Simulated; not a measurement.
**A computed series for Sb2Te3: alloy series**

The parent structure is Sb$_{2}$Te$_{3}$ in the Bi2Te3 type structure (space group R-3m, No. 166; a = 4.286 Å, c = 30.930 Å (hexagonal axes)).

The other end (x = 1) is Bi₂Te₃ (space group R-3m, No. 166): 35.00 Å³/atom, gap 0.68 eV.

Bi replaces a fraction x of Sb; each row is one arrangement (x, atoms in the cell, starting space group or random), fully relaxed.

Level of theory: r2SCAN+rVV10, PAW, cutoff 500 eV, no spin-orbit coupling.

Candidates:
(a) x(Bi) = 0.5, 10 atoms, P2_1/m
(b) x(Bi) = 0.75, 10 atoms, Cm
(c) x(Bi) = 0.25, 10 atoms, Pm

For the base:

The band gap comes out as 0.27 eV.

Task: Order them by band gap, lowest first.

Result: (c) x(Bi) = 0.25, 10 atoms, Pm (0.37 eV), (a) x(Bi) = 0.5, 10 atoms, P2_1/m (0.47 eV), (b) x(Bi) = 0.75, 10 atoms, Cm (0.56 eV)

These are small ordered cells, not random alloys; other orderings at the same x differ. With Bi, Sb and Te present, leaving out spin-orbit coupling can change the band edges. Stability against distortions was not tested. A zero or small gap of Sb2Te3 can be the functional's error rather than a property of the material.
